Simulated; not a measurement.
System: antifluorite Li2Te. Method: B3LYP (VWN-RPA form) (PAW).

Output (set-up and result lines):

```
WARN output.stress: scf.exx.energy_threshold = 1e-6 eV is looser than the 3e-8 eV advised for a stress under a hybrid functional (1e-8 eV for each atom of the …
Crystal: 3 atoms, lattice volume = 70.165 Å³
Basis set: ecut = 460 eV, 1591 PW (Γ), exchange–correlation on 72×72×72 points (8 copies of the dense FFT grid, shifted against one another)
Bands: 15, of which v1, the nominal top of the filled ones, is band 11 counted from 1 (10 counted from 0)
Symmetry: 48 space group operations
Space group: Fm-3m (ITA 225), of the structure as read, at distance tolerance 4.1e-5 Å
k-points: 29 of 512
Functional: x = 0.1 slater + 0.9 b88, c = 0.19 vwn_rpa + 0.81 lyp, warm-up for x = 0.08 slater + 0.72 b88 + 0.2 exact, c = 0.19 vwn_rpa + 0.81 lyp
SCF iter   1: F=—  HF=-7405.525895 eV  |F-HF|=—  |Δ(HF+E_count)|=         —  Δρ=3.42e-3  dr2=1.33e-2
SCF iter   2: F=-7405.521098 eV  HF=-7405.521408 eV  |F-HF|=3.10e-4  |Δ(HF+E_count)|=   4.49e-3  Δρ=9.82e-4  dr2=2.99e-4
Crystal: 3 atoms, lattice volume = 70.165 Å³
Initial density: handed on by an earlier stage of this run
Functional: x = 0.08 slater + 0.72 b88 + 0.2 exact, c = 0.19 vwn_rpa + 0.81 lyp
  ...
Crystal: 3 atoms, lattice volume = 70.165 Å³
SCF iter   3: F=—  HF=-7409.283506 eV  |F-HF|=—  |Δ(HF+E_count)|=   3.08e-9  Δρ=3.07e-6  dr2=1.44e-8
SCF iter   4: F=-7409.283506 eV  HF=-7409.283506 eV  |F-HF|=1.00e-11  |Δ(HF+E_count)|=   1.26e-8  Δρ=4.15e-7  dr2=2.56e-10
SCF 3 converged in 4 iterations: F = -7409.283506 eV  dr2 = 2.56e-10
Free energy (F): -7409.283506 eV
Internal energy: -7409.283506 eV  (E = F + TS)
E sigma→0 (E₀):  -7409.283506 eV
Fermi energy:    5.047288 eV
--- Forces (eV/Å), atoms counted from 1 ---
  atom   1  Li     0.00000000     0.00000000     0.00000000
  atom   2  Li     0.00000000     0.00000000    -0.00000000
  atom   3  Te     0.00000000    -0.00000000     0.00000000
--- Stress (GPa, compression-positive) ---
        0.091220       0.000000      -0.000000
       -0.000000       0.091220      -0.000000
       -0.000000      -0.000000       0.091220
  P = ⅓ Tr σ = 0.0912 GPa (0.912 kbar)
```

Task: Write an input file that could have produced this run (the log leaves some choices open).

Result: This is not unique; one that fits is 
Input:
```yaml
crystal:
  lattice:
    - [0.0, 3.2736279055, 3.2736279055]
    - [3.2736279055, 0.0, 3.2736279055]
    - [3.2736279055, 3.2736279055, 0.0]
  atoms:
    - { symbol: Li, position: [0.25, 0.25, 0.25] }
    - { symbol: Li, position: [0.75, 0.75, 0.75] }
    - { symbol: Te, position: [0.0, 0.0, 0.0] }
basis:
  ecutwfc: 460
  ecutrho_ratio: 4
  xc_grid: 2
kpoints:
  mp_grid: { grid: [8, 8, 8] }
hamiltonian:
  xc: b3lyp
  dispersion: none
  pseudopotentials: { kind: paw }
scf:
  occupations: { method: fermi_dirac, width: 0.01 }
  convergence: { dr2_threshold: 0.0000000003 }
output:
  forces: true
  stress: true
  eigenvalues: true
```

The PAW data were made under PBE.
